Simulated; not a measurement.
**A computed series for AlRu: response to strain**

Start from AlRu in the CsCl type structure (space group Pm-3m, No. 221; relaxed with 0.1 eV smearing).

```yaml
crystal:
  lattice:
    - [2.98315, 0.00000, 0.00000]
    - [0.00000, 2.98315, 0.00000]
    - [0.00000, 0.00000, 2.98315]
  atoms:
    - { symbol: Al, position: [0.50000, 0.50000, 0.50000] }
    - { symbol: Ru, position: [0.00000, 0.00000, 0.00000] }
```

Cartesian axes are those of the cell as printed.

Strains are applied to the cell and any free atomic positions relax; under biaxial strain the out-of-plane vector relaxes too.

Computed with r2SCAN, PAW, 500 eV (without spin-orbit coupling).

Candidates:
(a) biaxial strain +0.42 %, plane normal [111], relaxed out of plane
(b) biaxial strain +2.50 %, plane normal [111], relaxed out of plane
(c) biaxial strain +2.08 %, plane normal [111], relaxed out of plane
(d) biaxial strain +1.25 %, plane normal [111], relaxed out of plane

Question: Order them by out-of-plane strain, highest first.

Answer: (a) biaxial strain +0.42 %, plane normal [111], relaxed out of plane (-0.26 %), (d) biaxial strain +1.25 %, plane normal [111], relaxed out of plane (-0.75 %), (c) biaxial strain +2.08 %, plane normal [111], relaxed out of plane (-1.20 %), (b) biaxial strain +2.50 %, plane normal [111], relaxed out of plane (-1.42 %)

Stability against distortions was not tested. All final runs are without spin polarisation.
